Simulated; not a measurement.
Base system: BeS in the zinc blende structure (space group F-43m, No. 216; a = 4.8761 Å). Axes: x, y, z lie along the cube axes.

Method: Kohn–Sham DFT with the PBE functional, run with PAW and 420 eV plane waves, no spin-orbit coupling.

Base values:

| Item | Result |
|---|---|
| Electron mass | 0.84 mₑ along k, 0.29 mₑ across (at X) |
| Smallest direct gap | 5.61 eV |

Modification: biaxial strain −0.42 %, plane normal [111], relaxed out of plane (Cartesian); in-plane vectors clamped, the third vector and the atoms free.

### Question
Estimate the effect on the electron mass and smallest direct gap.

### Answer
The electron mass goes from 0.84 mₑ along k, 0.29 mₑ across (at X) to 0.83 mₑ along k, 0.29 mₑ across (at X); the smallest direct gap drops by 0.037 eV to 5.58 eV.

Effective masses come from finite differences of ±0.01 Å⁻¹. Along k means along the line from Γ to the band edge. No phonon test of stability was made.
